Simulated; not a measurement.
**monoclinic HfO2 (0 0 1) on alpha cristobalite (0 0 1), 1 Ge on Hf sites at each interface (film strained to the substrate, started from cuts of the bulks and a machine-learned relaxation; slabs Si8O16 and Hf10Ge2O24, which can lie off the formulas)**

A periodic stack without vacuum, monoclinic HfO2 (0 0 1) on alpha cristobalite (0 0 1), 1 Ge on Hf sites at each interface (film strained to the substrate, started from cuts of the bulks and a machine-learned relaxation; slabs Si8O16 and Hf10Ge2O24, which can lie off the formulas): substrate slab Si8O16, film Hf10Ge2O24, surface cells [[0, 1], [-1, 0]] and [[0, 1], [-1, 0]], film strained by -2.5 and -1.5 %, outermost planes O/O and Hf/Hf as cut, which need not be the usual terminations and can put a slab off its formula.

The start was prepared with a machine-learned potential, and the result is one local minimum, with the in-plane cell held and forces under 0.04 eV/Å; the film can end far from its bulk form.

Level of theory: PBE (plane waves to 420 eV, PAW). Scalar-relativistic, without spin–orbit coupling; the runs are not spin-polarised; PBE gaps are too small against experiment. Its k-point mesh 5×5×1, Fermi–Dirac width 0.05 eV.

| Quantity | Result |
|---|---|
| interface area | 25.8 Å² |
| period | 30.84 Å |
| heights between the nearest atoms of the two slabs at the two interfaces | 1.44 and 1.44 Å |
| O–Si contacts across the interfaces within 1.22 times the sum of covalent radii | 2, mean 1.66 Å |
| Ge–Si contacts across the interfaces within 1.22 times the sum of covalent radii | 2, mean 2.55 Å |
| Ge–O contacts across the interfaces within 1.22 times the sum of covalent radii | 2, mean 1.80 Å |

```yaml
crystal:
  lattice:
    - [5.08308, -0.00003, -0.09969]
    - [0.00329, 5.07955, 0.18991]
    - [0.60764, 1.20687, 30.89881]
  atoms:
    - { symbol: Si, position: [0.15334, 0.45673, 0.14487] }
    - { symbol: Si, position: [0.75540, 0.01068, 0.03183] }
    - { symbol: Si, position: [0.64979, 0.51032, 0.08604] }
    - { symbol: Si, position: [0.17217, 0.92464, 0.20445] }
    - { symbol: O, position: [0.25342, 0.68495, 0.17512] }
    - { symbol: O, position: [0.38618, 0.39713, 0.11073] }
    - { symbol: O, position: [0.57168, 0.79371, 0.06006] }
    - { symbol: O, position: [0.88442, 0.55799, 0.12037] }
    - { symbol: O, position: [0.03055, 0.83264, 0.02565] }
    - { symbol: O, position: [0.08715, 0.18523, 0.17400] }
    - { symbol: O, position: [0.42454, 0.99656, 0.23357] }
    - { symbol: O, position: [0.75485, 0.28931, 0.05394] }
    - { symbol: Si, position: [0.15006, 0.31627, 0.38258] }
    - { symbol: Si, position: [0.67217, 0.90153, 0.26416] }
    - { symbol: Si, position: [0.65359, 0.36953, 0.32374] }
    - { symbol: Si, position: [0.25553, 0.81604, 0.43680] }
    - { symbol: O, position: [0.25495, 0.53760, 0.41464] }
    - { symbol: O, position: [0.38493, 0.26814, 0.34832] }
    - { symbol: O, position: [0.58706, 0.64097, 0.29462] }
    - { symbol: O, position: [0.88670, 0.42934, 0.35782] }
    - { symbol: O, position: [0.92454, 0.82958, 0.23505] }
    - { symbol: O, position: [0.07171, 0.03310, 0.40862] }
    - { symbol: O, position: [0.53069, 0.99414, 0.44297] }
    - { symbol: O, position: [0.75347, 0.14124, 0.29349] }
    - { symbol: Hf, position: [0.36686, 0.53163, 0.55273] }
    - { symbol: Ge, position: [0.45226, 0.06297, 0.49784] }
    - { symbol: Hf, position: [0.87443, 0.10585, 0.56687] }
    - { symbol: Hf, position: [0.94864, 0.59224, 0.63978] }
    - { symbol: O, position: [0.09793, 0.76880, 0.57926] }
    - { symbol: O, position: [0.71720, 0.91855, 0.62636] }
    - { symbol: O, position: [0.61396, 0.84686, 0.53920] }
    - { symbol: O, position: [0.20243, 0.76377, 0.48981] }
    - { symbol: O, position: [0.64789, 0.39738, 0.59951] }
    - { symbol: O, position: [0.15868, 0.29322, 0.60865] }
    - { symbol: O, position: [0.17534, 0.23008, 0.52349] }
    - { symbol: O, position: [0.65759, 0.32783, 0.51546] }
    - { symbol: Hf, position: [0.36805, 0.63389, 0.72722] }
    - { symbol: Hf, position: [0.45043, 0.14801, 0.65438] }
    - { symbol: Hf, position: [0.86806, 0.19273, 0.74141] }
    - { symbol: Hf, position: [0.95033, 0.67859, 0.81425] }
    - { symbol: O, position: [0.10009, 0.86444, 0.75456] }
    - { symbol: O, position: [0.71846, 0.00710, 0.80153] }
    - { symbol: O, position: [0.60012, 0.96219, 0.71406] }
    - { symbol: O, position: [0.21852, 0.81949, 0.66710] }
    - { symbol: O, position: [0.65442, 0.48574, 0.77304] }
    - { symbol: O, position: [0.16459, 0.38518, 0.78258] }
    - { symbol: O, position: [0.15449, 0.34086, 0.69559] }
    - { symbol: O, position: [0.66465, 0.44143, 0.68606] }
    - { symbol: Hf, position: [0.37425, 0.72074, 0.90177] }
    - { symbol: Hf, position: [0.44856, 0.23435, 0.82885] }
    - { symbol: Hf, position: [0.86672, 0.29499, 0.91590] }
    - { symbol: Ge, position: [0.95198, 0.76364, 0.97079] }
    - { symbol: O, position: [0.11373, 0.97975, 0.92943] }
    - { symbol: O, position: [0.70213, 0.06272, 0.97882] }
    - { symbol: O, position: [0.59778, 0.05779, 0.88937] }
    - { symbol: O, position: [0.21707, 0.90805, 0.84227] }
    - { symbol: O, position: [0.67510, 0.59647, 0.94514] }
    - { symbol: O, position: [0.15733, 0.49879, 0.95318] }
    - { symbol: O, position: [0.14778, 0.42921, 0.86912] }
    - { symbol: O, position: [0.65858, 0.53339, 0.85999] }
```
